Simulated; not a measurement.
A structure of (Al,Ga)N alloy cell Al5Ga3N8 (zinc blende start) off equilibrium:

```
CELL_PARAMETERS angstrom
      0.00000     4.45589     4.45589
      4.45589     0.00000     4.45589
      4.45565     4.45565     0.00024
ATOMIC_POSITIONS crystal
  Al 0.99998 0.99998 0.00040
  Al 0.00017 0.00017 0.49948
  Al 0.99998 0.49964 0.00040
  Ga 0.00083 0.49997 0.49924
  Al 0.49964 0.99998 0.00040
  Ga 0.49997 0.00083 0.49924
  Al 0.49968 0.49968 0.00095
  Ga 0.49997 0.49997 0.49924
  N  0.12502 0.12502 0.12493
  N  0.11954 0.11954 0.63062
  N  0.12763 0.62777 0.11683
  N  0.11954 0.63029 0.63062
  N  0.62777 0.12763 0.11683
  N  0.63029 0.11954 0.63062
  N  0.62777 0.62777 0.11683
  N  0.62221 0.62221 0.63336
```

These are PBE (plane waves to 420 eV, PAW) values and carry that method's errors. No spin–orbit coupling. Its k-point mesh 4×4×4, Fermi–Dirac width 0.01 eV.

### Question
What forces act on the atoms (eV/Å, in the order given), and what is the pressure?

### Answer
| atom | Fx | Fy | Fz |
|---|---|---|---|
| Al1 | 0.001 | 0.001 | 0.001 |
| Al2 | -0.001 | -0.001 | 0.001 |
| Al3 | -0.001 | 0.001 | -0.001 |
| Ga4 | 0.049 | -0.009 | -0.049 |
| Al5 | 0.001 | -0.001 | -0.001 |
| Ga6 | -0.009 | 0.049 | -0.049 |
| Al7 | -0.011 | -0.011 | 0.011 |
| Ga8 | 0.049 | 0.049 | 0.009 |
| N9 | 0.024 | 0.024 | -0.024 |
| N10 | -0.030 | -0.030 | -0.050 |
| N11 | -0.048 | -0.008 | 0.048 |
| N12 | 0.050 | -0.030 | 0.030 |
| N13 | -0.008 | -0.048 | 0.048 |
| N14 | -0.030 | 0.050 | 0.030 |
| N15 | -0.048 | -0.048 | 0.008 |
| N16 | 0.011 | 0.011 | -0.011 |

Pressure: 0.20 GPa.
